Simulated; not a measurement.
**How the equilibrium lattice constant a of WTe2 (model structure, started from the anatase type, I4₁/amd, No. 141, 6 atoms in the cell) moves with the method**

No measured value is used here. With PBE-D3(BJ) the cell collapsed along c during relaxation (c = 9.95 Å, against 14.09 Å with PBE) while a grew. That row is a different, denser structure with the same symmetry, so its a is not a small shift of the PBE one.

```json
[
 {"level (code)": "PBE", "value (Å)": "5.221"},
 {"level (code)": "PBEsol", "value (Å)": "…"},
 {"level (code)": "PBE-D3(BJ)", "value (Å)": "5.496"}
]
```

What belongs in the gaps?


- PBEsol, value (Å): 5.155

Density-functional levels without +SOC have no spin–orbit coupling. PBE-D3(BJ): a distance lies near a switch of the dispersion term, which can move the cell. The program's density-functional and Hartree–Fock values are scalar-relativistic unless marked +SOC, with PAW data made under PBE.

A model structure was made by putting elements into a prototype or built by hand; it is no filed structure, need not be a known phase, and can be a saddle point held by its symmetry.
